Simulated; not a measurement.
Worked sum: energy of the reaction between neutral defects in TiO2 (rutile, P4₂/mnm)

Subject: the energy of the reaction between neutral defects in TiO2 (rutile, P4₂/mnm). Reaction: 2 cell B → cell A + 32 TiO2 (rutile) + 1/2 O2 (gas). Negative: the products are lower in energy.

A: a supercell of 96 sites of TiO2 (rutile, P4₂/mnm) with one empty O site amid 3 Ti sites, two of them taken by In; two times Nb on a Ti site (6 O at 1.90–2.14 Å); two times In on a Ti site (5 O at 2.10–2.36 Å and 1 In at 2.68 Å); the closest two of these centres are 1.6 Å apart, the farthest 6.4 Å; spin state with PBE: run without spin.

B: a supercell of 96 sites of TiO2 (rutile, P4₂/mnm) with In on a Ti site (6 O at 2.11–2.15 Å); Nb on a Ti site (6 O at 1.96–2.03 Å); the closest two of these centres are 3.0 Å apart; spin state with PBE: run without spin.

Method: PAW, neutral cells at 0 K with nuclei at rest, on structures from PBE. The program runs with its default PAW set. Larger cells are relaxed from a start prepared with the learned potential CHGNet, on a coarser mesh till forces fall under 0.03 eV/Å, which some starts already meet. A dispersion term (D3(BJ), or D4 for r2SCAN) was computed beside these levels and is taken off wherever the name lacks it. Space groups of crystals are read within 0.01 Å. The runs are scalar-relativistic, without spin-orbit coupling. The d electrons get no Hubbard U. Cell A has symmetry Amm2 within 0.02 Å and got no random move, so less symmetric positions, which may lie lower, weren't tried. Cell B has symmetry Cmm2 within 0.02 Å and got no random move, so less symmetric positions, which may lie lower, weren't tried.

Total energies of the cells in eV, at zero smearing width. They compare only within one column; the weights balance every element.

```
cell                             atoms  weight            PBE
-------------------------------  -----  ------  -------------
A: TiO2:2 In_Ti + 2 Nb_Ti + V_O     95      +1  -126158.84785
B: TiO2:In_Ti + Nb_Ti               96      −2  -121582.01267
TiO2 (rutile)                       96      +1  -116436.88257
O2 (gas)                             2    +1/2    -1129.93688
```

PBE: (-126158.84785) − 2 × (-121582.01267) + (-116436.88257) + 1/2 × (-1129.93688) = 3.326 eV.

What follows from the PBE value: Per mole of the reaction as written, 3.326 eV × 96.485 = 320.9 kJ.
